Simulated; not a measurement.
A structure of rock-salt ZrN (1 1 1) on 4H silicon carbide (0 0 1) (film strained to the substrate, faces as cut) off equilibrium:

```yaml
crystal:
  lattice:
    - [3.09409, 0.00000, -0.02312]
    - [1.54704, 2.67956, -0.01887]
    - [0.78489, 0.35680, 32.60345]
  atoms:
    - { symbol: Si, position: [0.89442, 0.09064, 0.03630] }
    - { symbol: Si, position: [0.94626, 0.97758, 0.18953] }
    - { symbol: Si, position: [0.27686, 0.34214, 0.11184] }
    - { symbol: Si, position: [0.60032, 0.62372, 0.26725] }
    - { symbol: C, position: [0.94435, 0.01384, 0.09304] }
    - { symbol: C, position: [0.93664, 0.95984, 0.24765] }
    - { symbol: C, position: [0.28119, 0.31531, 0.16976] }
    - { symbol: C, position: [0.58464, 0.61287, 0.32535] }
    - { symbol: Si, position: [0.91486, 0.94384, 0.34478] }
    - { symbol: Si, position: [0.88387, 0.94158, 0.49955] }
    - { symbol: Si, position: [0.23071, 0.26847, 0.42235] }
    - { symbol: Si, position: [0.53628, 0.62668, 0.57563] }
    - { symbol: C, position: [0.90028, 0.93684, 0.40280] }
    - { symbol: C, position: [0.87116, 0.95996, 0.55810] }
    - { symbol: C, position: [0.21990, 0.27467, 0.48049] }
    - { symbol: C, position: [0.51965, 0.70996, 0.63315] }
    - { symbol: N, position: [0.52020, 0.86361, 0.66768] }
    - { symbol: N, position: [0.85020, 0.17793, 0.75225] }
    - { symbol: N, position: [0.18166, 0.50738, 0.83999] }
    - { symbol: N, position: [0.51457, 0.83132, 0.92689] }
    - { symbol: Zr, position: [0.18463, 0.51207, 0.71119] }
    - { symbol: Zr, position: [0.51568, 0.84351, 0.79709] }
    - { symbol: Zr, position: [0.84738, 0.17057, 0.88348] }
    - { symbol: Zr, position: [0.17956, 0.48974, 0.96965] }
```

These are PBE (plane waves to 420 eV, PAW) values and carry that method's errors. Spin–orbit coupling is left out; the runs are not spin-polarised. Its k-point mesh 12×12×1, Fermi–Dirac width 0.05 eV.

Question: What forces act on the atoms (eV/Å, in the order given), and what is the pressure?

Answer: 
| atom | Fx | Fy | Fz |
|---|---|---|---|
| Si1 | 0.095 | -0.183 | -1.303 |
| Si2 | -0.067 | 0.044 | -0.175 |
| Si3 | -0.045 | 0.056 | 0.185 |
| Si4 | -0.047 | 0.000 | -0.167 |
| C5 | -0.115 | 0.282 | 0.258 |
| C6 | 0.020 | 0.065 | 0.045 |
| C7 | -0.036 | 0.050 | 0.406 |
| C8 | 0.037 | 0.025 | 0.174 |
| Si9 | -0.007 | 0.025 | -0.145 |
| Si10 | -0.001 | 0.082 | -0.084 |
| Si11 | 0.043 | 0.093 | -0.141 |
| Si12 | 0.001 | 0.109 | 1.352 |
| C13 | 0.055 | 0.023 | 0.077 |
| C14 | 0.025 | -0.053 | -0.455 |
| C15 | 0.040 | 0.039 | 0.003 |
| C16 | 0.077 | 0.224 | -1.406 |
| N17 | -0.121 | 0.010 | -0.231 |
| N18 | -0.033 | 0.049 | 0.634 |
| N19 | -0.039 | -0.042 | 0.216 |
| N20 | -0.050 | -0.120 | -0.321 |
| Zr21 | 0.132 | -0.518 | 1.167 |
| Zr22 | -0.001 | -0.010 | -0.304 |
| Zr23 | 0.030 | -0.011 | -0.155 |
| Zr24 | 0.004 | -0.241 | 0.372 |

Pressure: 3.81 GPa.
